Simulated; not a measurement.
The starting structures come from a database of crystals and need not be the phases stable at ambient conditions.

Evanescent states of RbI (Fm-3m, rock salt, 2 atoms a cell, 50.3 Å³ an atom) along the normal of (110)

Level of theory: r2SCAN (plane waves, PAW).

The gap is the functional's own, uncorrected, and κ follows it; spin-orbit coupling is left out. Mid-gap means the computed energy nearest the middle.

Energies count from the valence-band top; κ is the least over a 6×4 mesh across the current.

```csv
E (eV),κ (1/Å),where
0.10,0.122,Γ
0.32,0.198,Γ
0.53,0.242,Γ
0.73,0.271,Γ
0.94,0.292,Γ
1.16,0.307,Γ
1.36,0.318,Γ
1.57,0.324,Γ
1.78,0.328,Γ
2.00,0.329,Γ
2.21,0.327,Γ
2.42,0.323,Γ
2.62,0.317,Γ
2.83,0.308,Γ
3.04,0.296,Γ
3.25,0.281,Γ
3.46,0.263,Γ
3.67,0.241,Γ
3.88,0.212,Γ
4.09,0.174,Γ
4.30,0.118,Γ
```

**Question.** How thick must the barrier be to attenuate the transmission by 10^6 when the electrodes' Fermi level lies at 2.21 eV, and what attenuation does that film give at 0.32 eV?

**Answer.** d = 6 ln 10 / (2 × 0.327) = 21.1 Å. At 0.32 eV it gives 6 × 0.198/0.327 = 3.6 decades.
